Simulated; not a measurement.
Worked example: self-consistent single point of MgAl₂O₄ (Fd-3m, 14 atoms in the cell) in the unnamed code

Method of the run: PBE0, PAW files made with PBE (plane waves; the unnamed code).

The input file:

Unnamed-code input:
```yaml
# MgAl2O4
crystal:
  lattice:
    - [0.00000000, 3.95979500, 3.95979500]
    - [3.95979500, 0.00000000, 3.95979500]
    - [3.95979500, 3.95979500, 0.00000000]
  atoms:
    - { symbol: Mg, position_ang: [1.97989750, 1.97989750, 1.97989750] }
    - { symbol: Mg, position_ang: [0.00000000, 0.00000000, 0.00000000] }
    - { symbol: Al, position_ang: [4.94974375, 2.96984625, 2.96984625] }
    - { symbol: Al, position_ang: [2.96984625, 2.96984625, 4.94974375] }
    - { symbol: Al, position_ang: [2.96984625, 4.94974375, 2.96984625] }
    - { symbol: Al, position_ang: [4.94974375, 4.94974375, 4.94974375] }
    - { symbol: O, position_ang: [6.82098448, 6.82098448, 6.82098448] }
    - { symbol: O, position_ang: [3.07850302, 4.84108698, 4.84108698] }
    - { symbol: O, position_ang: [5.05840052, 5.05840052, 6.82098448] }
    - { symbol: O, position_ang: [4.84108698, 3.07850302, 4.84108698] }
    - { symbol: O, position_ang: [6.82098448, 5.05840052, 5.05840052] }
    - { symbol: O, position_ang: [3.07850302, 3.07850302, 3.07850302] }
    - { symbol: O, position_ang: [5.05840052, 6.82098448, 5.05840052] }
    - { symbol: O, position_ang: [4.84108698, 4.84108698, 3.07850302] }
basis:
  ecutwfc: 420.0 eV
kpoints:
  mp_grid:
    grid: [3, 3, 3]
hamiltonian:
  xc: pbe0
  pseudopotentials:
    paw: { folder: ./paw }
    kind: paw
scf:
  occupations:
    method: fermi_dirac
    width: 0.05 eV
output:
  forces: true
  eigenvalues: true
  stress: true
```

The program printed (abridged):

```
WARN output.stress: scf.convergence.dr2_threshold = 1e-7 eV (the SCF's general default) is looser than the 1.4e-9 eV advised for a printed stress (1e-10 eV for …
WARN output.stress: scf.exx.energy_threshold = 1e-6 eV is looser than the 1.4e-7 eV advised for a stress under a hybrid functional (1e-8 eV for each atom of …
WARN dft: RAYON_NUM_THREADS=1 ignored (pool sized by the plan → 1); use --threads N
Pseudopotentials: kind: paw
Pseudopotential: Mg, paw, valence charge 10
Pseudopotential: Al, paw, valence charge 3
Pseudopotential: O, paw, valence charge 6
Crystal: 14 atoms, lattice volume = 124.179 Å³
Basis set: ecut = 420 eV, 2421 PW (Γ), exchange–correlation on 80×80×80 points (8 copies of the dense FFT grid, shifted against one another)
Bands: 54, of which v1, the nominal top of the filled ones, is band 40 counted from 1 (39 counted from 0)
Symmetry: 48 space group operations
Space group: Fd-3m (ITA 227), of the structure as read, at distance tolerance 5.0e-5 Å
k-points: 4 of 27
PAW frozen core: Mg, regenerated for the run's functional, and the local potential with it
PAW frozen core: Al, regenerated for the run's functional, and the local potential with it
PAW frozen core: O, regenerated for the run's functional, and the local potential with it
Initial density: superposition of atomic densities (chi_scale 0.1, normalization cell, long waves kept (reshape's long-wave potential 0.11 eV rms))
Initial wavefunctions: pseudopotential atomic-orbital guess
Eigensolver: davidson
Functional: x = pbe(κ = 0.804, μ = 0.2195149727645171), c = pbe(β = 0.06672455060314922), warm-up for x = 0.75 pbe(κ = 0.804, μ = 0.2195149727645171) + 0.25 exact, c = pbe(β = 0.06672455060314922)
   [... inner SCF lines left out ...]
SCF 1 stopped early in 5 iterations: F = -10558.007283 eV  dr2 = 3.99e-4
Functional: x = 0.75 pbe(κ = 0.804, μ = 0.2195149727645171) + 0.25 exact, c = pbe(β = 0.06672455060314922)
Exchange kernel: α = 0.2500, full range, Wigner–Seitz truncation, v(0) = 7765.8092 eV·Å³, q-mesh 3×3×3, nearest image of the exchange supercell L = 16.80 Å, …
SCF 2 stopped early in 5 iterations: F = -10561.890261 eV  dr2 = 7.04e-6
hybrid outer 1: dexx = +2.735e-2 eV, tail = 1.30e-4 eV
Exchange kernel: α = 0.2500, full range, Wigner–Seitz truncation, v(0) = 7765.8092 eV·Å³, q-mesh 3×3×3, nearest image of the exchange supercell L = 16.80 Å, …
SCF 3 converged in 4 iterations: F = -10561.890493 eV  dr2 = 3.42e-9
hybrid outer 2: dexx = +8.312e-7 eV, tail = 4.78e-8 eV, Δε = 3.03e-3 eV (about 1.03e-4 eV left of the loop's levels), ΔF = 2.86e-3 eV/Å (tail 4.39e-4)
hybrid SCF converged: 2 outer / 9 inner (+5 warm-up), last move |dexx| = 8.31e-7 eV, tail = 4.78e-8 eV
Stability not checked (fock_operator)
Free energy (F): -10561.890493 eV
Frozen-core exchange: fock
Harris-Foulkes:  -10561.890493 eV  (|F-HF|=2.94e-9)
Internal energy: -10561.890493 eV  (E = F + TS)
E sigma→0 (E₀):  -10561.890493 eV
Fermi energy:    9.968508 eV
--- Per-component energies (eV) ---
  E_band       = -756.725505
  E_kinetic    = 1653.695115
  E_local      = -5815.259091  (includes V_loc(G=0)·N_el)
  E_nonlocal   = 836.916108
  E_hartree    = 2092.589282
  E_xc         = -617.445626
  E_vxc        = -731.073227  (∫ρ·V_xc dr)
  E_exx        = -314.596522  (= α·E_x^exact, valence–valence)
  E_paw        = -3655.947033  (= ΣΔE_a)
  E_vpaw       = -256.995114  (= ΣTr[D̂ρ^β])
  E_aug_tail   = 0.005757  (compensation charges beyond the density's cutoff)
  E_ewald      = -4741.400694
  E_core_change = -0.447790  (= ΣΔE_core)
  E_smearing   = -0.000000  (= −TS)
  E_closure    = 0.000000  (closes the sum)
  Σ components = -10561.890493   (vs F -10561.890493, Δ=0.00e0)
--- Forces (eV/Å), atoms counted from 1 ---
  atom   1  Mg    -0.00000000     0.00000000    -0.00000000
  atom   2  Mg     0.00000000    -0.00000000    -0.00000000
  atom   3  Al     0.00000000    -0.00000000     0.00000000
  atom   4  Al    -0.00000000    -0.00000000     0.00000000
  atom   5  Al    -0.00000000    -0.00000000    -0.00000000
  atom   6  Al     0.00000000    -0.00000000    -0.00000000
  atom   7  O      0.22847146     0.22847146     0.22847146
  atom   8  O     -0.22847146     0.22847146     0.22847146
  atom   9  O     -0.22847146    -0.22847146     0.22847146
  atom  10  O      0.22847146    -0.22847146     0.22847146
  atom  11  O      0.22847146    -0.22847146    -0.22847146
  atom  12  O     -0.22847146    -0.22847146    -0.22847146
  atom  13  O     -0.22847146     0.22847146    -0.22847146
  atom  14  O      0.22847146     0.22847146    -0.22847146
  max |Σ_I F_I| component: 1.39e-16 eV/Å
--- Stress (GPa, compression-positive) ---
       13.915491       0.000000       0.000000
        0.000000      13.915491      -0.000000
       -0.000000       0.000000      13.915491
  P = ⅓ Tr σ = 13.9155 GPa (139.155 kbar)
  The stress holds the Pulay correction. Without it, at fixed plane waves, as pw.x and ABINIT print it: P = 13.6422 GPa
--- Band table (eV) ---
  k-point 0: bands = ["-70.1616", "-70.1610", "-35.0824", "-35.0824", "-35.0824", "-35.0787", "-35.0787", "-35.0787", "-14.7860", "-13.0293", "-12.3818", "-12.3818", "-12.3818", "-11.9519", "-11.9519", "-11.9519", "-0.5542", "-0.5542", "-0.5542", [...]
  k-point 1: bands = ["-70.1615", "-70.1611", "-35.0828", "-35.0828", "-35.0825", "-35.0787", "-35.0783", "-35.0783", "-14.4595", "-13.3678", "-12.5711", "-12.2954", "-12.2954", "-12.0682", "-12.0682", "-11.9179", "-0.0771", "-0.0771", "-0.0309", [...]
  k-point 2: bands = ["-70.1615", "-70.1611", "-35.0833", "-35.0833", "-35.0815", "-35.0797", "-35.0779", "-35.0779", "-14.3314", "-13.4232", "-12.4733", "-12.4733", "-12.4140", "-12.2362", "-11.8839", "-11.8839", "0.2849", "0.2849", "0.2934", [...]
  k-point 3: bands = ["-70.1614", "-70.1612", "-35.0836", "-35.0832", "-35.0814", "-35.0798", "-35.0780", "-35.0776", "-14.0663", "-13.6716", "-12.7769", "-12.3722", "-12.3241", "-12.0192", "-12.0026", "-11.9583", "0.4225", "0.4967", "0.7711", [...]
```

The run converged, with 14 iterations in all over 3 SCF loops.

The starting cell comes from a database of computed structures (which also holds hypothetical and non-ambient phases and stackings), without a prior relaxation at this level. Its lattice was rescaled by a random factor within 2.5 % of one. With a pressure of about 14 GPa the cell is away from its equilibrium volume at this level. The unnamed code's pressure includes its estimate of the finite-basis (Pulay) stress.
